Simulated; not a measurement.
Starting geometry of a relaxation of a model of amorphous Si$_{24}$O$_{51}$B$_{2}$, as a machine-learned potential (CHGNet) left it. It is a model cell: composition and starting density were chosen by hand, and all elements were melted together.

```yaml
crystal:
  lattice:
    - [10.47639, 0.00000, 0.00000]
    - [0.00000, 10.47639, 0.00000]
    - [0.00000, 0.00000, 10.47639]
  atoms:
    - { symbol: Si, position: [0.98963, 0.84408, 0.83728] }
    - { symbol: Si, position: [0.46588, 0.50498, 0.26950] }
    - { symbol: Si, position: [0.63138, 0.61204, 0.47749] }
    - { symbol: Si, position: [0.88159, 0.48465, 0.59097] }
    - { symbol: Si, position: [0.29539, 0.18053, 0.62547] }
    - { symbol: Si, position: [0.76088, 0.17105, 0.26920] }
    - { symbol: Si, position: [0.10518, 0.53315, 0.04432] }
    - { symbol: Si, position: [0.24597, 0.15079, 0.35057] }
    - { symbol: Si, position: [0.65839, 0.92972, 0.15306] }
    - { symbol: Si, position: [0.57761, 0.02125, 0.91679] }
    - { symbol: Si, position: [0.78479, 0.01272, 0.73680] }
    - { symbol: Si, position: [0.53449, 0.86098, 0.39964] }
    - { symbol: Si, position: [0.38850, 0.51437, 0.98677] }
    - { symbol: Si, position: [0.87372, 0.42614, 0.13084] }
    - { symbol: Si, position: [0.81380, 0.69826, 0.02615] }
    - { symbol: Si, position: [0.38365, 0.80353, 0.91575] }
    - { symbol: Si, position: [0.10898, 0.68387, 0.60804] }
    - { symbol: Si, position: [0.80453, 0.21300, 0.54235] }
    - { symbol: Si, position: [0.22669, 0.85565, 0.39948] }
    - { symbol: Si, position: [0.38582, 0.24377, 0.86738] }
    - { symbol: Si, position: [0.36927, 0.63093, 0.50185] }
    - { symbol: Si, position: [0.20703, 0.02492, 0.83393] }
    - { symbol: Si, position: [0.87061, 0.49313, 0.88081] }
    - { symbol: Si, position: [0.56830, 0.08196, 0.57413] }
    - { symbol: O, position: [0.38399, 0.79612, 0.44973] }
    - { symbol: O, position: [0.39762, 0.64554, 0.89565] }
    - { symbol: O, position: [0.45910, 0.55487, 0.12206] }
    - { symbol: O, position: [0.13604, 0.19028, 0.25847] }
    - { symbol: O, position: [0.71806, 0.80690, 0.07854] }
    - { symbol: O, position: [0.25947, 0.23614, 0.48661] }
    - { symbol: O, position: [0.13865, 0.67706, 0.09407] }
    - { symbol: O, position: [0.61049, 0.20708, 0.27347] }
    - { symbol: O, position: [0.50272, 0.58999, 0.56748] }
    - { symbol: O, position: [0.85693, 0.13354, 0.66698] }
    - { symbol: O, position: [0.77237, 0.61551, 0.89792] }
    - { symbol: O, position: [0.28985, 0.89047, 0.82470] }
    - { symbol: O, position: [0.75991, 0.56808, 0.54481] }
    - { symbol: O, position: [0.32329, 0.81638, 0.06097] }
    - { symbol: O, position: [0.33288, 0.29324, 0.72787] }
    - { symbol: O, position: [0.21414, 0.80652, 0.25689] }
    - { symbol: O, position: [0.55541, 0.85779, 0.24844] }
    - { symbol: O, position: [0.72997, 0.03620, 0.88090] }
    - { symbol: O, position: [0.55186, 0.00611, 0.43958] }
    - { symbol: O, position: [0.24149, 0.47174, 0.01155] }
    - { symbol: O, position: [0.86367, 0.44194, 0.73790] }
    - { symbol: O, position: [0.82356, 0.13818, 0.40817] }
    - { symbol: O, position: [0.18819, 0.08585, 0.69062] }
    - { symbol: O, position: [0.77090, 0.02678, 0.20438] }
    - { symbol: O, position: [0.00999, 0.57016, 0.56931] }
    - { symbol: O, position: [0.87742, 0.34835, 0.51838] }
    - { symbol: O, position: [0.56807, 0.02506, 0.07063] }
    - { symbol: O, position: [0.23598, 0.00409, 0.41690] }
    - { symbol: O, position: [0.42440, 0.09243, 0.62261] }
    - { symbol: O, position: [0.06788, 0.97269, 0.88178] }
    - { symbol: O, position: [0.51011, 0.14870, 0.85969] }
    - { symbol: O, position: [0.83495, 0.38269, 0.98422] }
    - { symbol: O, position: [0.51983, 0.87646, 0.88698] }
    - { symbol: O, position: [0.82690, 0.30497, 0.21637] }
    - { symbol: O, position: [0.82845, 0.58295, 0.13667] }
    - { symbol: O, position: [0.60151, 0.54699, 0.33838] }
    - { symbol: O, position: [0.64613, 0.21822, 0.56275] }
    - { symbol: O, position: [0.01881, 0.53544, 0.91358] }
    - { symbol: O, position: [0.02837, 0.44671, 0.14883] }
    - { symbol: O, position: [0.93681, 0.78109, 0.97011] }
    - { symbol: O, position: [0.39126, 0.13873, 0.28478] }
    - { symbol: O, position: [0.87555, 0.88764, 0.73964] }
    - { symbol: O, position: [0.63701, 0.76716, 0.46584] }
    - { symbol: O, position: [0.25509, 0.62225, 0.60380] }
    - { symbol: O, position: [0.12218, 0.79095, 0.49348] }
    - { symbol: O, position: [0.07419, 0.74661, 0.74515] }
    - { symbol: O, position: [0.44104, 0.37576, 0.93385] }
    - { symbol: O, position: [0.65425, 0.98211, 0.65692] }
    - { symbol: O, position: [0.27291, 0.14182, 0.92057] }
    - { symbol: O, position: [0.44154, 0.35491, 0.27040] }
    - { symbol: O, position: [0.35159, 0.56678, 0.36206] }
    - { symbol: B, position: [0.22616, 0.76513, 0.13286] }
    - { symbol: B, position: [0.48254, 0.23039, 0.27521] }
```

All values below come from PBE, scalar-relativistic without spin-orbit coupling (plane waves to 420 eV, PAW). Sampling: the zone centre alone; Fermi-Dirac width 0.02 eV; no spin polarisation. The cell is held.

Neighbours within Si-Si 2.60 Å, Si-O 2.00 Å, Si-B 2.28 Å, O-O 1.58 Å, O-B 1.80 Å, B-B 1.97 Å count as bonded. Two cations that share two anions don't count as bonded, nor two that share one unless they lie closer than Si-Si 2.38 Å, Si-B 2.09 Å, B-B 1.80 Å.

Q: What does the relaxation do?

A: The energy falls by 5 meV/atom in 21 steps, and the largest force component goes from 1.54 to 0.027 eV/Å. The run converged. Stress components of up to 2.4 GPa stay. Mean coordination at one set of cut-offs (metal atoms count anions alone where O, N, F or Cl are present): Si 4.00 to 4.00, O 2.00 to 2.00, B 3.00 to 3.00. A later run seeded with moments lost them.

Q: Which 6 atoms move most, and how (Å, apart from the cell's own change and a common shift)?

A: 
| atom | dx | dy | dz |
|---|---|---|---|
| O45 | -0.75 | 0.81 | -0.05 |
| O50 | 0.14 | -0.06 | 0.83 |
| O44 | -0.18 | 0.04 | -0.75 |
| O37 | 0.00 | -0.42 | -0.61 |
| O29 | 0.31 | 0.25 | 0.44 |
| O35 | -0.22 | 0.39 | 0.35 |
